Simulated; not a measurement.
The starting structures come from a database of crystals and need not be the phases stable at ambient conditions.

Inside the gap of an insulator the Bloch states are evanescent, with a wavenumber k + iκ along the transport direction.

Here is the system:

```yaml
crystal:
  lattice:
    - [3.89017, 0.00000, 0.00000]
    - [0.00000, 12.19593, 0.00000]
    - [1.94509, 6.09797, 1.94509]
  atoms:
    - { symbol: Bi, position: [0.00000, 0.64551, 0.00000] }
    - { symbol: Bi, position: [0.00000, 0.35449, 0.00000] }
    - { symbol: Se, position: [0.00000, 0.00000, 0.00000] }
    - { symbol: O, position: [0.50000, 0.25000, 0.00000] }
    - { symbol: O, position: [0.50000, 0.75000, 0.00000] }
```

The cell was relaxed by PBE-D3(BJ).

Transport runs along the normal of the first two printed cell vectors, the (100) plane of the conventional cell.

No gap correction and no spin-orbit coupling; mid-gap is the computed energy nearest the middle.

Predict the band gap and the smallest decay constant κ at mid-gap from r2SCAN.

Gap 0.89 eV on a 16×16×16 mesh; κ = 0.115 1/Å, at the zone centre.
